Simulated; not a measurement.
Electronic density of states of amorphous Si₁₂Sb₁₂S₃₆, density 3.14 g/cm³, on a 2×2×2 Γ-centred mesh with a Gaussian width of 0.1 eV; energies count from the Fermi level, whose place inside the gap is arbitrary. Cell and mesh are small, so fine structure isn't converged. All values below come from PBE-D3(BJ), scalar-relativistic without spin-orbit coupling (plane waves to 420 eV, PAW). Sampling: a 2×2×2 Γ-centred mesh; Fermi-Dirac width 0.05 eV; no spin polarisation.

A CHGNet melt-quench gave the starting glass, which DFT then relaxed. The hot cell started wider than the set density and was brought back towards it in steps. It is the lowest in DFT energy of 3 quenches. It is a model cell: composition and starting density were chosen by hand, and all elements were melted together. The geometry includes D3(BJ) dispersion. Its density started from a set value of 2.93 and ended at 3.14 g/cm³. The simulated quench (nominally 120 K/ps over its main leg) is rapid and tends to freeze in more defects than a deposited or slowly cooled glass has. One small periodic cell is one sample of the glass; other quenches scatter about these values. Volume and shape were free in the relaxation.

(E - EF (eV), states/(eV atom)): (-12.00, 0.00); (-11.90, 0.00); (-11.80, 0.00); (-11.70, 0.00); (-11.60, 0.00); (-11.50, 0.00); (-11.40, 0.00); (-11.30, 0.00); (-11.20, 0.00); (-11.10, 0.00); (-11.00, 0.00); (-10.90, 0.03); (-10.80, 0.15); (-10.70, 0.15); (-10.60, 0.10); (-10.50, 0.18); (-10.40, 0.25); (-10.30, 0.12); (-10.20, 0.02); (-10.10, 0.04); (-10.00, 0.21); (-9.90, 0.30); (-9.80, 0.23); (-9.70, 0.23); (-9.60, 0.18); (-9.50, 0.23); (-9.40, 0.28); (-9.30, 0.19); (-9.20, 0.18); (-9.10, 0.29); (-9.00, 0.32); (-8.90, 0.33); (-8.80, 0.28); (-8.70, 0.28); (-8.60, 0.23); (-8.50, 0.15); (-8.40, 0.09); (-8.30, 0.16); (-8.20, 0.19); (-8.10, 0.18); (-8.00, 0.23); (-7.90, 0.33); (-7.80, 0.30); (-7.70, 0.33); (-7.60, 0.36); (-7.50, 0.20); (-7.40, 0.14); (-7.30, 0.21); (-7.20, 0.21); (-7.10, 0.10); (-7.00, 0.02); (-6.90, 0.09); (-6.80, 0.17); (-6.70, 0.11); (-6.60, 0.18); (-6.50, 0.31); (-6.40, 0.44); (-6.30, 0.48); (-6.20, 0.43); (-6.10, 0.38); (-6.00, 0.37); (-5.90, 0.41); (-5.80, 0.52); (-5.70, 0.57); (-5.60, 0.57); (-5.50, 0.59); (-5.40, 0.62); (-5.30, 0.59); (-5.20, 0.56); (-5.10, 0.52); (-5.00, 0.51); (-4.90, 0.58); (-4.80, 0.63); (-4.70, 0.67); (-4.60, 0.67); (-4.50, 0.65); (-4.40, 0.66); (-4.30, 0.68); (-4.20, 0.69); (-4.10, 0.75); (-4.00, 0.78); (-3.90, 0.74); (-3.80, 0.69); (-3.70, 0.69); (-3.60, 0.72); (-3.50, 0.77); (-3.40, 0.74); (-3.30, 0.73); (-3.20, 0.77); (-3.10, 0.81); (-3.00, 0.80); (-2.90, 0.75); (-2.80, 0.78); (-2.70, 0.76); (-2.60, 0.79); (-2.50, 0.85); (-2.40, 0.82); (-2.30, 0.82); (-2.20, 0.77); (-2.10, 0.76); (-2.00, 0.75); (-1.90, 0.66); (-1.80, 0.54); (-1.70, 0.45); (-1.60, 0.33); (-1.50, 0.27); (-1.40, 0.24); (-1.30, 0.17); (-1.20, 0.16); (-1.10, 0.21); (-1.00, 0.12); (-0.90, 0.02); (-0.80, 0.00); (-0.70, 0.00); (-0.60, 0.00); (-0.50, 0.01); (-0.40, 0.09); (-0.30, 0.16); (-0.20, 0.07); (-0.10, 0.01); (0.00, 0.00); (0.10, 0.01); (0.20, 0.06); (0.30, 0.12); (0.40, 0.15); (0.50, 0.15); (0.60, 0.22); (0.70, 0.35); (0.80, 0.45); (0.90, 0.50); (1.00, 0.51); (1.10, 0.49); (1.20, 0.56); (1.30, 0.57); (1.40, 0.54); (1.50, 0.55); (1.60, 0.59); (1.70, 0.56); (1.80, 0.57); (1.90, 0.59); (2.00, 0.58); (2.10, 0.61); (2.20, 0.67); (2.30, 0.65); (2.40, 0.63)

The gap on this mesh is 0.49 eV; the broadening fills part of it in the curve. It is counted from the narrow occupied peak near -0.3 eV, a single band that stands apart from the other valence states in this cell, so it isn't the distance between the main valence and conduction bands.
